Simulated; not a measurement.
Seebeck coefficient (μV/K, mean over directions) of p-type CaO (Fm-3m) against carrier density, r2SCAN, rigid bands. Computed gap 4.20 eV; densities at which minority carriers matter at this gap, or further valleys turn the trend, are left out. Conductivity mass 1.40 mₑ (harmonic mean over directions), N_v = 1.6e20 cm⁻³ at 300 K.

```csv
hole density,300 K,500 K
1e16 cm⁻³,1049,1120
1e17 cm⁻³,850,922
1e18 cm⁻³,___,724
3e18 cm⁻³,557,___
1e19 cm⁻³,___,525
3e19 cm⁻³,360,431
1e20 cm⁻³,260,329
3e20 cm⁻³,175,240
1e21 cm⁻³,100,153
```

Problem. Fill in the missing entries.

Solution. 
- 1e18 cm⁻³, 300 K: 652
- 3e18 cm⁻³, 500 K: 629
- 1e19 cm⁻³, 300 K: 454

Rigid bands with a gap fixed in temperature, one relaxation time for all states, no polarons or phonon drag, and whether or not such doping can be reached. Spin-orbit coupling is left out; where it splits the top of the valence band, N_v and the p-type Seebeck coefficient come out somewhat high without it. Geometry: cell and atoms relaxed with PBEsol.
